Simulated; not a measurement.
For LaAlO3 (R-3c, No. 167), PBE (plane waves, PAW) gives:

| Quantity | Value |
|---|---|
| lattice parameter a | 5.412 Å |
| c axis length | 13.193 Å |

### Question
What does r²SCAN+rVV10 (plane waves, PAW) give for the same quantities?

### Answer

- lattice constant a: 5.352 Å (drops by 1.1 %)
- lattice parameter c: 13.075 Å (shrinks by 0.9 %)

Changes are worked out from the printed values.

Unless a cell is named, each level is at its own relaxed cell (PBE 11.16, r²SCAN+rVV10 10.81 Å³/atom).

The program's density-functional and Hartree–Fock values are scalar-relativistic unless marked +SOC, with PAW data made under PBE.

The program is a code for electronic structure.
